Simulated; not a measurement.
## Element substitutions in NbSi2

Take NbSi$_{2}$ (space group P6_422, No. 181) as the base.

```
CELL_PARAMETERS angstrom
      4.76752     0.00000     0.00000
     -2.38376     4.12879     0.00000
      0.00000     0.00000     6.57585
ATOMIC_POSITIONS crystal
  Nb 0.50000 0.50000 0.66667
  Nb 0.00000 0.50000 0.33333
  Nb 0.50000 0.00000 0.00000
  Si 0.68068 0.84034 0.33333
  Si 0.84034 0.68068 0.00000
  Si 0.15966 0.84034 0.66667
  Si 0.31932 0.15966 0.33333
  Si 0.15966 0.31932 0.00000
  Si 0.84034 0.15966 0.66667
```

Each row replaces one element on all its sites; cell and atoms are relaxed.

Computed with PBEsol/PAW, no spin-orbit coupling.

| change | lattice parameter a | c/a ratio |
|---|---|---|
| base | 476.8 pm | 1.379 |
| Si → In | 536.4 pm | 1.379 |
| Si → Pb | 555.6 pm | 1.366 |
| Si → C | [?] | [?] |

Task: Complete the table.

Result: 
- Si → C, lattice parameter a: 417.7 pm
- Si → C, c/a ratio: 1.327

Whether these cells are dynamically stable was not tested. As relaxed here, NbIn2, NbPb2 and NbC2 are hypothetical phases, not in the database extracts checked. The final runs are not spin-polarised. An odd electron count without spin: NbIn2, NbSi2, NbPb2 and NbC2. NbIn2 and NbPb2 have a high density of states at the Fermi level and may be magnetic at this level.
